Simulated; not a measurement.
# Ti, response to strain

Consider Ti in the hcp (Mg type) structure (space group P6_3/mmc, No. 194; a = 2.9398 Å, c = 4.6540 Å; relaxed with 0.1 eV smearing). Axes: x lies along a and z along c of the hexagonal cell.

Strains are applied to the cell and any free atomic positions relax.

Calculations: plane-wave PAW DFT at the PBE level (unnamed code 420 eV), scalar-relativistic without spin-orbit coupling.

Candidates:
(a) isotropic strain +0.77 %
(b) strain tensor (xx, yy, zz, yz, xz, xy) = (−1.03, +1.12, −0.83, +0.18, +0.85, +0.23) %
(c) uniaxial strain ε_xx = +4.31 %
(d) uniaxial strain ε_yy = −1.14 %

Notes on the quantities. energy relative to the base: free energy F.

Q: Order them by energy relative to the base, highest first.

A: (c) uniaxial strain ε_xx = +4.31 % (+15 meV/atom), (a) isotropic strain +0.77 % (+3.2 meV/atom), (b) strain tensor (xx, yy, zz, yz, xz, xy) = (−1.03, +1.12, −0.83, +0.18, +0.85, +0.23) % (+2.2 meV/atom), (d) uniaxial strain ε_yy = −1.14 % (+1.2 meV/atom)

No phonon test of stability was made. The final runs are not spin-polarised.
